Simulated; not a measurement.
# A O vacancy (middle of the slab) in a 3x3 cell of the 1x1 (100) surface of rock-salt MgO (cut with top plane Mg + O)

Level of theory: HSE06, at the PBE geometry and the start's symmetry (plane waves to 420 eV, PAW).

Slab: 71 atoms, 6.4 Å thick at the start (thin: gaps and levels are the slab's own); k 2x2x1, smearing 0.01 eV, dipole-corrected; single point; on the structure that PBE left under its start's symmetry; spin-polarised from one start with parallel moments (other orders not tried), no spin-orbit, no U. The starting moment vanished. The program's check for a lower electronic state was not made.

```json
{
  "formation energy against ½ O2(g) at the same level": "6.86 eV",
  "gap_of_the_slab_on_its_k_mesh": "1.70 eV",
  "highest_filled_level_below_the_top_vacuum_level": "2.83 eV",
  "change_of_the_step_from_the_bottom_to_the_top_vacuum_level_against_the_clean_slab": "-0.11 eV",
  "magnetic_moment_of_the_cell": "0.00 μB"
}
```
